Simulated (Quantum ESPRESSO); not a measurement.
# Worked example: self-consistent single point of Si3N4 (P6_3/m, 14 atoms in the cell) in Quantum ESPRESSO

Method: PBE, GBRV 1.5 ultrasoft (PBE) pseudopotentials (plane waves; Quantum ESPRESSO).

Input:

```fortran
&CONTROL
   calculation = 'scf'
   outdir = './tmp'
   pseudo_dir = './'
   tprnfor = .true.
   tstress = .true.
/
&SYSTEM
   ibrav = 0
   nat = 14
   ntyp = 2
   ecutwfc = 40
   ecutrho = 200
   occupations = 'fixed'
   nbnd = 40
/
&ELECTRONS
   conv_thr = 1.0d-8
   mixing_beta = 0.4
/
ATOMIC_SPECIES
Si    28.0850  si_pbe_v1.uspp.F.UPF
N     14.0070  n_pbe_v1.2.uspp.F.UPF
CELL_PARAMETERS {angstrom}
   7.5961752762     0.0000002887     0.0000000000
  -3.7980878881     6.5784806165     0.0000000000
   0.0000000000     0.0000000000     2.9020040000
ATOMIC_POSITIONS {bohr}
Si   -2.6038695395   10.2553880618    4.1129945794
Si    9.7812145004    2.1761391650    1.3709981931
Si    4.1713295098    2.8726774071    1.3709981931
Si    3.0060154511    9.5588498197    4.1129945794
Si   -0.4021468565    5.0488160266    4.1129945794
Si    7.5794918174    7.3827112002    1.3709981931
N    -0.0000003149    8.2876846360    4.1129945794
N     7.1773452759    4.1438425908    1.3709981931
N     9.1046776861    8.3272586762    4.1129945794
N    -1.9273327252    4.1042685506    1.3709981931
N    -2.6592787144   12.0485115075    1.3709981931
N     9.8366236753    0.3830157193    4.1129945794
N     2.5907344662    3.7212533769    4.1129945794
N     4.5866104947    8.7102738499    1.3709981931
K_POINTS {automatic}
4 4 8  0 0 0
```

Log, with long lists cut:

```
     Message from routine setup:
     using ibrav=0 with symmetry is DISCOURAGED, use correct ibrav instead
     G-vector sticks info
     --------------------
     sticks:   dense  smooth     PW     G-vecs:    dense   smooth      PW
     Sum        2839    2263    685                46771    33425    5461

     bravais-lattice index     =            0
     lattice parameter (alat)  =      14.3547  a.u.
     unit-cell volume          =     978.6225 (a.u.)^3
     number of atoms/cell      =           14
     number of atomic types    =            2
     number of electrons       =        64.00
     number of Kohn-Sham states=           40
     kinetic-energy cutoff     =      40.0000  Ry
     charge density cutoff     =     200.0000  Ry
     scf convergence threshold =      1.0E-08
     mixing beta               =       0.4000
     number of iterations used =            8  plain     mixing
     Exchange-correlation= SLA  PW   PBE  PBE
                           (   1   4   3   4   0   0   0)

     crystal axes: (cart. coord. in units of alat)
               a(1) = (   1.000000   0.000000   0.000000 )
               a(2) = (  -0.500000   0.866025   0.000000 )
               a(3) = (   0.000000   0.000000   0.382035 )

     reciprocal axes: (cart. coord. in units 2 pi/alat)
               b(1) = (  1.000000  0.577350 -0.000000 )
               b(2) = ( -0.000000  1.154701  0.000000 )
               b(3) = (  0.000000 -0.000000  2.617562 )

     ./si_pbe_v1.uspp.F.UPF
     Pseudo is Ultrasoft + core correction, Zval =  4.0
     Using radial grid of  899 points,  6 beta functions with:
     Q(r) pseudized with  8 coefficients,  rinner =    0.900   0.900   0.900
                                                       0.900   0.900

     ./n_pbe_v1.2.uspp.F.UPF
     Pseudo is Ultrasoft + core correction, Zval =  5.0
     Using radial grid of  729 points,  4 beta functions with:
     Q(r) pseudized with  8 coefficients,  rinner =    0.900   0.900   0.900

     atomic species   valence    mass     pseudopotential
     Si                4.00    28.08500     Si( 1.00)
     N                 5.00    14.00700     N ( 1.00)

     12 Sym. Ops., with inversion, found ( 6 have fractional translation)

   Cartesian axes

     site n.     atom                  positions (alat units)
         1        Si     tau(   1) = (  -0.1813950   0.7144276   0.2865262  )
         2        Si     tau(   2) = (   0.6813950   0.1515978   0.0955087  )
         3        Si     tau(   3) = (   0.2905900   0.2001212   0.0955087  )
         4        Si     tau(   4) = (   0.2094100   0.6659043   0.2865262  )
         5        Si     tau(   5) = (  -0.0280150   0.3517189   0.2865262  )
         6        Si     tau(   6) = (   0.5280150   0.5143065   0.0955087  )
         7        N      tau(   7) = (  -0.0000000   0.5773503   0.2865262  )
         8        N      tau(   8) = (   0.5000000   0.2886752   0.0955087  )
         9        N      tau(   9) = (   0.6342650   0.5801071   0.2865262  )
        10        N      tau(  10) = (  -0.1342650   0.2859183   0.0955087  )
        11        N      tau(  11) = (  -0.1852550   0.8393432   0.0955087  )
        12        N      tau(  12) = (   0.6852550   0.0266823   0.2865262  )
        13        N      tau(  13) = (   0.1804800   0.2592361   0.2865262  )
        14        N      tau(  14) = (   0.3195200   0.6067894   0.0955087  )

     number of k points=    20
                       cart. coord. in units 2pi/alat
        k(    1) = (   0.0000000   0.0000000   0.0000000), wk =   0.0156250
        k(    2) = (   0.0000000   0.0000000   0.3271952), wk =   0.0312500
        k(    3) = (   0.0000000   0.0000000   0.6543905), wk =   0.0312500
   [... 17 lines left out ...]

     Dense  grid:    46771 G-vectors     FFT dimensions: (  72,  72,  30)

     Smooth grid:    33425 G-vectors     FFT dimensions: (  60,  60,  24)

     Initial potential from superposition of free atoms

     starting charge      63.9959, renormalised to      64.0000

     Self-consistent Calculation

     iteration #  1     ecut=    40.00 Ry     beta= 0.40
     Davidson diagonalization with overlap
     ethr =  1.00E-02,  avg # of iterations =  3.2

     total energy              =    -219.03336288 Ry
     estimated scf accuracy    <       4.08933257 Ry

     iteration #  2     ecut=    40.00 Ry     beta= 0.40
     Davidson diagonalization with overlap
     ethr =  6.39E-03,  avg # of iterations =  2.0

     total energy              =    -219.80501300 Ry
     estimated scf accuracy    <       0.10447525 Ry

     iteration #  3     ecut=    40.00 Ry     beta= 0.40
     Davidson diagonalization with overlap
     ethr =  1.63E-04,  avg # of iterations =  8.9

     total energy              =    -219.81195420 Ry
     estimated scf accuracy    <       0.04194387 Ry

   [... 6 blocks of this kind left out ...]

     iteration # 10     ecut=    40.00 Ry     beta= 0.40
     Davidson diagonalization with overlap
     ethr =  1.43E-09,  avg # of iterations =  2.0

     total energy              =    -219.81643497 Ry
     estimated scf accuracy    <       0.00000008 Ry

     iteration # 11     ecut=    40.00 Ry     beta= 0.40
     Davidson diagonalization with overlap
     ethr =  1.19E-10,  avg # of iterations =  2.0

     End of self-consistent calculation

          k = 0.0000 0.0000 0.0000 (  4229 PWs)   bands (ev):

    -9.9350  -8.4652  -8.4652  -7.8335  -7.6866  -7.6866  -6.4374  -6.1126
     0.2173   0.2173   0.2952   0.9460   0.9460   2.4588   2.4588   3.3349
     3.7312   4.2504   4.2504   4.4191   4.4191   4.9902   4.9902   5.0169
     5.5291   6.7604   6.7604   7.0277   7.0277   7.8509   7.9206   8.1139
    12.6717  13.1318  13.2478  13.2478  13.5764  13.5764  14.3086  15.8661

          k = 0.0000 0.0000 0.3272 (  4229 PWs)   bands (ev):

    -9.7464  -8.2955  -8.2955  -7.7015  -7.5404  -7.5404  -6.3624  -6.0859
     0.2384   0.2384   0.4168   0.9775   0.9775   2.5247   2.5247   2.9587
     3.3411   3.7241   3.7241   3.8047   3.8047   4.7771   4.9025   4.9025
     4.9567   6.7209   6.7209   7.0577   7.0577   7.2221   7.4107   8.3049
    13.7445  13.8048  14.0987  14.0987  14.1287  14.1287  14.6317  15.9419

   [... 18 blocks of this kind left out ...]

     highest occupied, lowest unoccupied level (ev):     8.3049   12.6717

!    total energy              =    -219.81643498 Ry
     estimated scf accuracy    <          3.5E-09 Ry

     The total energy is the sum of the following terms:
     one-electron contribution =     -24.53965172 Ry
     hartree contribution      =      52.80429369 Ry
     xc contribution           =     -71.09310812 Ry
     ewald contribution        =    -176.98796883 Ry

     convergence has been achieved in  11 iterations

     Forces acting on atoms (cartesian axes, Ry/au):

     atom    1 type  1   force =     0.00048933    0.00184285    0.00000000
     atom    2 type  1   force =    -0.00048933   -0.00184285    0.00000000
     atom    3 type  1   force =    -0.00135129    0.00134520   -0.00000000
     atom    4 type  1   force =     0.00135129   -0.00134520   -0.00000000
     atom    5 type  1   force =    -0.00184062   -0.00049765   -0.00000000
     atom    6 type  1   force =     0.00184062    0.00049765   -0.00000000
     atom    7 type  2   force =    -0.00000000    0.00000000    0.00000000
     atom    8 type  2   force =     0.00000000   -0.00000000    0.00000000
     atom    9 type  2   force =     0.00085225    0.00048456   -0.00000000
     atom   10 type  2   force =    -0.00085225   -0.00048456    0.00000000
     atom   11 type  2   force =     0.00000648    0.00098035    0.00000000
     atom   12 type  2   force =    -0.00000648   -0.00098035   -0.00000000
     atom   13 type  2   force =    -0.00084577    0.00049579    0.00000000
     atom   14 type  2   force =     0.00084577   -0.00049579    0.00000000

     Total force =     0.005252     Total SCF correction =     0.000022

          total   stress  (Ry/bohr**3)                   (kbar)     P=       67.49
   0.00045328  -0.00000000  -0.00000000           66.68       -0.00       -0.00
  -0.00000000   0.00045328  -0.00000000           -0.00       66.68       -0.00
  -0.00000000  -0.00000000   0.00046973           -0.00       -0.00       69.10

   JOB DONE.
```

The run converged in 11 iterations.

The starting cell comes from a database of computed structures (which also holds hypothetical and non-ambient phases and stackings), without a prior relaxation at this level. Its lattice was rescaled by a random factor within 2.5 % of one. With a pressure of about 7 GPa the cell is away from its equilibrium volume at this level.

Cost on one core of a shared machine: roughly 80 s.
